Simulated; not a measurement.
## Pressure series in R-3m Co7W6 (μ phase)

Consider Co$_{7}$W$_{6}$ (space group R-3m, No. 166; a = 4.6972 Å, c = 25.2955 Å (hexagonal axes); ferromagnetic; the μ phase of the Co–W system, with Co and W fully ordered on their sites).

Cell and atoms are relaxed at each pressure.

Computed with PBEsol (PAW, scalar-relativistic without spin-orbit coupling).

Notes on the quantities. enthalpy: H = E + PV relative to the base's energy.

| case | enthalpy | c/a ratio | largest site moment | volume per atom |
|---|---|---|---|---|
| base | – | 5.385 | 0.86 μB | 12.39 Å³ |
| pressure 0.3 GPa | +0.02 eV/atom | 5.385 | 0.86 μB | 12.38 Å³ |
| pressure 0.7 GPa | +0.05 eV/atom | 5.385 | 0.86 μB | ___ |
| pressure 1.5 GPa | +0.12 eV/atom | 5.385 | 0.85 μB | ___ |
| pressure 3 GPa | +0.23 eV/atom | 5.386 | 0.82 μB | 12.28 Å³ |
| pressure 5 GPa | +0.38 eV/atom | 5.387 | 0.79 μB | 12.21 Å³ |

Problem. Some entries are withheld; estimate them.

Solution. 
- pressure 0.7 GPa, volume per atom: 12.37 Å³
- pressure 1.5 GPa, volume per atom: 12.34 Å³

The magnetic state is the one reached from the starting moments; the real material's order can differ, and small cells can't hold many antiferromagnetic ones. Load acts through the strain it causes; cell and atoms are relaxed under it. No phonon test of stability was made. Competing high-pressure phases were not computed. Seeded moments were not kept for the base.
